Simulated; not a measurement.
Start of a relaxation of (Li,Mg)(Nb,Ti)O3 alloy cell Li7MgNb7TiO24 (LiNbO3 type start), prepared with a machine-learned potential:

```yaml
crystal:
  lattice:
    - [0.00051, -6.01824, -4.69360]
    - [-5.21034, 3.00865, -4.69244]
    - [5.20968, 3.00768, -4.69232]
  atoms:
    - { symbol: Mg, position: [0.78061, 0.79153, 0.29178] }
    - { symbol: Li, position: [0.77598, 0.28156, 0.78174] }
    - { symbol: Li, position: [0.29104, 0.78390, 0.77263] }
    - { symbol: Li, position: [0.28968, 0.27276, 0.28470] }
    - { symbol: Li, position: [0.28857, 0.27961, 0.77631] }
    - { symbol: Li, position: [0.29048, 0.78737, 0.28837] }
    - { symbol: Li, position: [0.77304, 0.26970, 0.28277] }
    - { symbol: Li, position: [0.76987, 0.78199, 0.77298] }
    - { symbol: Nb, position: [0.49946, 0.49981, 0.99911] }
    - { symbol: Ti, position: [0.49709, 0.00253, 0.50426] }
    - { symbol: Nb, position: [0.00296, 0.49420, 0.50055] }
    - { symbol: Nb, position: [0.99913, 0.00255, 0.99484] }
    - { symbol: Nb, position: [0.00048, 0.00098, 0.50101] }
    - { symbol: Nb, position: [0.00047, 0.50213, 0.99856] }
    - { symbol: Nb, position: [0.49674, 0.99974, 0.99868] }
    - { symbol: Nb, position: [0.50081, 0.49380, 0.49992] }
    - { symbol: O, position: [0.73109, 0.02900, 0.41486] }
    - { symbol: O, position: [0.73501, 0.53922, 0.91206] }
    - { symbol: O, position: [0.23368, 0.04325, 0.91571] }
    - { symbol: O, position: [0.23477, 0.53900, 0.41441] }
    - { symbol: O, position: [0.91080, 0.73356, 0.53335] }
    - { symbol: O, position: [0.91241, 0.23548, 0.03926] }
    - { symbol: O, position: [0.41365, 0.73485, 0.03730] }
    - { symbol: O, position: [0.41730, 0.23259, 0.53452] }
    - { symbol: O, position: [0.02907, 0.91158, 0.23501] }
    - { symbol: O, position: [0.04240, 0.41299, 0.73570] }
    - { symbol: O, position: [0.53277, 0.91814, 0.73160] }
    - { symbol: O, position: [0.54038, 0.41374, 0.23370] }
    - { symbol: O, position: [0.03607, 0.23670, 0.41086] }
    - { symbol: O, position: [0.04278, 0.73517, 0.91166] }
    - { symbol: O, position: [0.53896, 0.23533, 0.91478] }
    - { symbol: O, position: [0.54228, 0.73107, 0.41249] }
    - { symbol: O, position: [0.23361, 0.91641, 0.53549] }
    - { symbol: O, position: [0.23286, 0.41480, 0.04319] }
    - { symbol: O, position: [0.73423, 0.90835, 0.04414] }
    - { symbol: O, position: [0.73707, 0.41199, 0.54008] }
    - { symbol: O, position: [0.91174, 0.03898, 0.73679] }
    - { symbol: O, position: [0.90847, 0.55004, 0.23335] }
    - { symbol: O, position: [0.41549, 0.03497, 0.23344] }
    - { symbol: O, position: [0.41348, 0.53542, 0.73482] }
```

Computed with PBE (plane waves to 420 eV, PAW). Scalar-relativistic, without spin–orbit coupling; the runs are not spin-polarised. Its k-point mesh 3×3×3, Fermi–Dirac width 0.01 eV.

Held fixed: nothing of the cell; free forces relaxed under 0.03 eV/Å.

Problem. What does it relax into, and how much energy is released?

Solution. The energy falls by 0.168 eV, and the end has space group P1.

```yaml
crystal:
  lattice:
    - [0.00118, -5.99123, -4.67618]
    - [-5.18109, 2.99270, -4.67113]
    - [5.18282, 2.99234, -4.67329]
  atoms:
    - { symbol: Mg, position: [0.77752, 0.78905, 0.28934] }
    - { symbol: Li, position: [0.77645, 0.28222, 0.78190] }
    - { symbol: Li, position: [0.29073, 0.78315, 0.77315] }
    - { symbol: Li, position: [0.29054, 0.27194, 0.28456] }
    - { symbol: Li, position: [0.28820, 0.28017, 0.77655] }
    - { symbol: Li, position: [0.29208, 0.78726, 0.28813] }
    - { symbol: Li, position: [0.77241, 0.26886, 0.28155] }
    - { symbol: Li, position: [0.76980, 0.78027, 0.77362] }
    - { symbol: Nb, position: [0.50009, 0.50016, 0.99975] }
    - { symbol: Ti, position: [0.49659, 0.00262, 0.50573] }
    - { symbol: Nb, position: [0.00405, 0.49351, 0.50018] }
    - { symbol: Nb, position: [0.99995, 0.00337, 0.99397] }
    - { symbol: Nb, position: [0.99900, 0.00067, 0.50051] }
    - { symbol: Nb, position: [0.00183, 0.50188, 0.99868] }
    - { symbol: Nb, position: [0.49785, 0.00063, 0.99729] }
    - { symbol: Nb, position: [0.50068, 0.49258, 0.50197] }
    - { symbol: O, position: [0.73112, 0.02918, 0.41637] }
    - { symbol: O, position: [0.73372, 0.54024, 0.91386] }
    - { symbol: O, position: [0.23263, 0.04390, 0.91613] }
    - { symbol: O, position: [0.23365, 0.53942, 0.41538] }
    - { symbol: O, position: [0.91263, 0.73155, 0.53373] }
    - { symbol: O, position: [0.91354, 0.23486, 0.03888] }
    - { symbol: O, position: [0.41460, 0.73340, 0.03857] }
    - { symbol: O, position: [0.41726, 0.23373, 0.53531] }
    - { symbol: O, position: [0.03008, 0.91421, 0.23260] }
    - { symbol: O, position: [0.04141, 0.41537, 0.73479] }
    - { symbol: O, position: [0.53254, 0.91781, 0.73328] }
    - { symbol: O, position: [0.54102, 0.41422, 0.23250] }
    - { symbol: O, position: [0.03682, 0.23577, 0.41228] }
    - { symbol: O, position: [0.04178, 0.73416, 0.91342] }
    - { symbol: O, position: [0.53976, 0.23498, 0.91467] }
    - { symbol: O, position: [0.54066, 0.72835, 0.41339] }
    - { symbol: O, position: [0.23088, 0.91750, 0.53596] }
    - { symbol: O, position: [0.23221, 0.41508, 0.04252] }
    - { symbol: O, position: [0.73351, 0.91000, 0.04288] }
    - { symbol: O, position: [0.73560, 0.41359, 0.54071] }
    - { symbol: O, position: [0.91277, 0.03977, 0.73553] }
    - { symbol: O, position: [0.91011, 0.54869, 0.23224] }
    - { symbol: O, position: [0.41682, 0.03553, 0.23042] }
    - { symbol: O, position: [0.41390, 0.53714, 0.73450] }
```
